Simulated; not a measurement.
Structures of equal composition on the (111)B surface of 3C silicon carbide (C plane on top): (√3x√3)R30° C adatom at H3; (√3x√3)R30° C adatom at T4. The slabs share one bottom face, and each structure is named by its start. These are constructed structures in small cells; real faces may alloy, dewet or reconstruct in larger ones, and not all known structures of the face are among them. Slabs of about 11 Å, Fermi-Dirac smearing of 0.025 eV. Bottom of the slabs: H caps. Relaxed from the named starts with such symmetry as they have, on meshes of like density; energies extrapolated to zero smearing; spin only where a row says so; no spin-orbit coupling, no U. Brackets mark spin-polarised runs, whose order is one that fits the cell. Where a second, spin-polarised start was run, the lower counts.

Computed with PBE (plane waves to 420 eV, PAW).

Question: Rank these by energy per 1x1 cell (lowest first), as PBE gives it.

Answer: (√3x√3)R30° C adatom at T4 (0.000 eV (3 C–C bonds formed) [spin, 1.0 μB a cell], gap 0.73 eV on the mesh), (√3x√3)R30° C adatom at H3 (0.157 eV (3 C–C bonds formed) [spin start, no net moment], no gap on the mesh)
